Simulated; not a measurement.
# KCl (rock salt type) under epitaxial strain on (001)

In-plane vectors held, the normal and the atoms relaxed at PBE; strains carry about 0.1 % of mesh error. Materials are held in the type named, stable or not.

Methods: PBE (plane waves to 420 eV, PAW); r2SCAN (plane waves to 500 eV, PAW); PBE with spin-orbit coupling (plane waves to 420 eV, PAW); HSE06 (plane waves to 420 eV, PAW); HSE06 with spin-orbit coupling (plane waves to 420 eV, PAW). Geometries and values that name no level are of the first. Values not marked SOC have no spin–orbit coupling; PBE gaps are too small against experiment. HSE06 ran on meshes of its own (5×5×3, 4×4×3); its edges and gaps are taken over the mesh and over extra points off it, mostly where PBE has its edges.

| in-plane lattice of | strain a1 (%) | strain a2 (%) | strain along the normal (%) | PBE gap (eV) | HSE06 gap (eV) | HSE06+SOC gap (eV) |
|---|---|---|---|---|---|---|
| PbSe | -2.53 | -2.53 | +0.92 | 5.18 | 6.49 | 6.45 |
| CaTe | +0.19 | +0.19 | -0.04 | 5.04 | – | – |
| SnTe | +0.47 | +0.47 | -0.13 | 5.02 | 6.32 | 6.28 |
| NaI | +2.35 | +2.35 | -0.79 | 4.92 | 6.21 | 6.17 |
| PbTe | +2.97 | +2.97 | -0.99 | 4.88 | 6.17 | 6.13 |
